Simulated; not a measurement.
Subject: the formation energy of Na6NiCl8 (Fm-3m) from the elements. Reaction: Ni (fcc) + 6 Na (bcc) + 4 Cl2 (gas) → Na6NiCl8 (Fm-3m). The sign is products less reactants. The value is per atom of the solid.

Na6NiCl8 (Fm-3m), 15 atoms in the cell; this is a structure built by hand that this text hasn't matched to a measured one; spin state with PBE: net moment 2.0 μB a cell, k-point mesh 6×6×6 on the run's own vectors.
```
CELL_PARAMETERS angstrom
      0.00000     5.63019     5.63019
      5.63019     0.00000     5.63019
      5.63019     5.63019     0.00000
ATOMIC_POSITIONS crystal
  Ni 0.00000 0.00000 0.00000
  Na 0.00000 0.50000 0.00000
  Na 0.00000 0.00000 0.50000
  Na 0.50000 0.00000 0.00000
  Na 0.50000 0.50000 0.00000
  Na 0.00000 0.50000 0.50000
  Na 0.50000 0.00000 0.50000
  Cl 0.21848 0.78152 0.21848
  Cl 0.78152 0.21848 0.78152
  Cl 0.21848 0.21848 0.78152
  Cl 0.78152 0.78152 0.21848
  Cl 0.78152 0.21848 0.21848
  Cl 0.21848 0.78152 0.78152
  Cl 0.25000 0.25000 0.25000
  Cl 0.75000 0.75000 0.75000
```

Ni (fcc, Fm-3m), 1 atom in the cell; spin state with PBE: net moment 0.6 μB a cell, k-point mesh 30×30×30 on the run's own vectors. Conventional cell: a = 3.521 Å, b = 3.521 Å, c = 3.521 Å, α = 90.00°, β = 90.00°, γ = 90.00°.

Na (bcc, Im-3m), 1 atom in the cell, k-point mesh 20×20×20 on the run's own vectors. Conventional cell: a = b = c = 4.2081 Å, α = β = γ = 90.00°.

An isolated Cl2 molecule (singlet) in a box of 11 × 11 × 14 Å.

Computed with an electronic-structure code (plane waves, PAW), the program's default PAW set, cutoff 420 eV. The structures are at rest with PBE. Neutral cells; Fermi-Dirac smearing of at most 0.10 eV in the solids, energies taken to zero width. A dispersion term (D3(BJ), or D4 for r2SCAN) was computed beside these levels and is taken off wherever the name lacks it. Nuclei at rest; no vibrational terms. Cells are local rest points, mostly with their start's symmetry. The d electrons get no Hubbard U. Spin states are those reached from the starting moments, not proven ground states. Where moments are parallel, another order may lie lower.

**Question.** Give the value at the level PBE.

**Answer.** -1.61 eV/atom, for Ni (fcc) + 6 Na (bcc) + 4 Cl2 (gas) → Na6NiCl8 (Fm-3m).

The program is a quantum-chemistry and plane-wave code.
